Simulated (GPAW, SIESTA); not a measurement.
A GPAW input for a self-consistent single point of a (001) slab of Na (cut from a parent of space group no. 229; 6 atoms in the cell) (DFT PBE, plane waves, GPAW PAW datasets PBE (gpaw-data 1.0.1)):

```python
from ase import Atoms
from ase.units import GPa
from gpaw import GPAW

atoms = Atoms(['Na', 'Na', 'Na', 'Na', 'Na', 'Na'],
              cell=[[4.065742, 0.000000, 0.000000],
                    [0.000000, 4.065742, 0.000000],
                    [0.000000, 0.000000, 26.520100]],
              positions=[[0.000000, 0.000000, 10.103999],
                         [2.032871, 2.032871, 8.000000],
                         [0.000000, 0.000000, 14.312102],
                         [2.032871, 2.032871, 12.208104],
                         [0.000000, 0.000000, 18.520100],
                         [2.032871, 2.032871, 16.416101]],
              pbc=True)

calc = GPAW(mode={'name': 'pw', 'ecut': 850},
            xc='PBE',
            kpts=(5, 5, 1),
            occupations={'name': 'methfessel-paxton', 'width': 0.272, 'order': 0},
            nbands=-10,
            symmetry={'symmorphic': False, 'tolerance': 0.0005},
            maxiter=100,
            txt='-')

atoms.calc = calc

energy = atoms.get_potential_energy()
print('Energy (eV):', round(energy, 6))
forces = atoms.get_forces()
print('Forces (eV/Ang):')
print(forces.round(5))
stress = atoms.get_stress()
print('Stress (GPa, Voigt):', (stress / GPa).round(4))
```

**Question.** Give the SIESTA input for the same structure, mesh, smearing and functional.

**Answer.** One input that does it (others would too):

```
# files in the folder: Na.psml (PseudoDojo PBE standard)
SystemName  Na
SystemLabel siesta

NumberOfAtoms                6
NumberOfSpecies              1
%block ChemicalSpeciesLabel
  1 11 Na
%endblock ChemicalSpeciesLabel
LatticeConstant              1.0 Ang
%block LatticeVectors
     4.065742000    0.000000000    0.000000000
     0.000000000    4.065742000    0.000000000
     0.000000000    0.000000000   26.520100000
%endblock LatticeVectors
AtomicCoordinatesFormat      ScaledCartesian
%block AtomicCoordinatesAndAtomicSpecies
     0.000000000    0.000000000   10.103998979  1
     2.032871000    2.032871000    8.000000326  1
     0.000000000    0.000000000   14.312102367  1
     2.032871000    2.032871000   12.208103713  1
     0.000000000    0.000000000   18.520099674  1
     2.032871000    2.032871000   16.416101021  1
%endblock AtomicCoordinatesAndAtomicSpecies

XC.functional                GGA
XC.authors                   PBE
PAO.BasisSize                TZP
PAO.EnergyShift              0.01 Ry
MeshCutoff                   350 Ry
%block kgrid.MonkhorstPack
    5   0   0  0.0
    0   5   0  0.0
    0   0   1  0.0
%endblock kgrid.MonkhorstPack
OccupationFunction           MP
OccupationMPOrder            0
ElectronicTemperature        0.272 eV

MaxSCFIterations             150
SCF.Mixer.Method             Pulay
SCF.Mixer.Weight             0.2
SCF.Mixer.History            6
SCF.DM.Tolerance             1.0E-04
Diag.ParallelOverK           true
WriteForces                  true
```

Basis, cutoffs, solver keys and any potentials are the target program's own. This input uses DFT, GGA PBE, numerical atomic orbitals TZP, PseudoDojo PBE standard norm-conserving potentials (rewritten from UPF to PSML).

The starting cell comes from a database of computed structures (which also holds hypothetical and non-ambient phases and stackings), without a prior relaxation at this level. The slab is cut from that crystal, and its faces are unrelaxed. Its lattice was rescaled in the plane by a random factor within 2.5 % of one. For this run, on top of that: lattice scaled in the plane by 0.98.
